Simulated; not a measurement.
BN: electrons 1.0×10^22 cm⁻³

Start from BN (space group P6_3/mmc, No. 194; a = 2.5121 Å, c = 8.4958 Å; layered, stacked along the Cartesian z axis).

Now apply this change: electron doping at 1.0×10^22 cm⁻³ (0.464 per cell), with a uniform compensating background at fixed cell and a 300 K Fermi–Dirac width.

The values are results of Kohn–Sham DFT with the PBE functional, run with PAW and 420 eV plane waves, spin-orbit coupling left out, not measurements. Γ-centred 27×27×7 mesh, Fermi–Dirac width 0.0259 eV.

```json
[
 {"quantity": "gap between the host's bands", "base": "4.36 eV", "changed": "3.75 eV", "shift": "-0.616 eV"},
 {"quantity": "gap character", "base": "indirect, H → Γ", "changed": "indirect, H → Γ", "shift": "–"},
 {"quantity": "valley order (the lowest conduction-band minima on the path, energy above the VBM, named in the base's zone)", "base": "Γ 4.36 eV; M (1/2, 0, 0) 4.60 eV; H (1/3, 1/3, 1/2) 4.66 eV", "changed": "Γ 3.75 eV; M (1/2, 0, 0) 4.52 eV; H (1/3, 1/3, 1/2) 4.66 eV", "shift": "–"},
 {"quantity": "Fermi level relative to the doped band's edge (positive inside the band; to 0.05 eV)", "base": "–", "changed": "+1.05 eV", "shift": "–"}
]
```

Final structure:

```
CELL_PARAMETERS angstrom
      2.51214     0.00000     0.00000
     -1.25607     2.17558     0.00000
      0.00000     0.00000     8.49576
ATOMIC_POSITIONS crystal
  B  0.33333 0.66667 0.25000
  B  0.66667 0.33333 0.75000
  N  0.33333 0.66667 0.75000
  N  0.66667 0.33333 0.25000
```
Cell charge -0.464324.

Carriers are added with a uniform compensating background; total energy and stress of such cells depend on the potential's zero and are not compared; many-body gap narrowing is missing at this level. Stability against distortions was not tested. The base started in Pnma and relaxed to P6_3/mmc at this level. No dispersion term is included, so the layers sit much further apart than in real hexagonal BN. The conduction minimum at Γ, the valley order and the shift on doping belong to this expanded cell and can't be carried over to the real spacing.
